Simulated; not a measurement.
# Pressure series in hypothetical P6_3/mmc PbS

The reference is PbS (space group P6_3/mmc, No. 194; a = 4.951 Å, c = 5.916 Å; a hypothetical phase, not in the database extracts checked).

Cell and atoms are relaxed at each pressure.

Method: PBEsol, PAW, 420 eV (no SOC).

Two rows of this table had their results exchanged by mistake.

```tsv
pressure	volume per atom (Å³)	shortest distance (Å)	band gap
pressure −2 GPa	32.95	2.907	1.36 eV
pressure −1 GPa	32.12	2.881	1.33 eV
pressure 3 GPa	29.63	2.801	1.18 eV
pressure 7 GPa	22.55	2.549	zero
pressure 15 GPa	25.44	2.657	0.66 eV
pressure 30 GPa	27.88	2.742	1.04 eV
pressure 50 GPa	20.09	2.451	zero
pressure 75 GPa	18.06	2.367	zero
```

Task: Which two?

Result: The rows for pressure 7 GPa and pressure 30 GPa: the volume has to fall steadily with pressure, so 27.88 Å³ belongs to pressure 7 GPa and 22.55 Å³ to pressure 30 GPa.

The mesh was chosen for an insulator and is coarse for the gapless case. Spin-orbit coupling, missing from the scalar runs, can matter with Pb. Load acts through the strain it causes; cell and atoms are relaxed under it. Stability against distortions to lower symmetry was not tested. Competing phases were not computed, and the real material may leave this structure well within this range. The base started in P6_3mc and relaxed to P6_3/mmc at this level. The final runs are not spin-polarised. A zero or small gap at this level can be the functional's error rather than a property of the material.
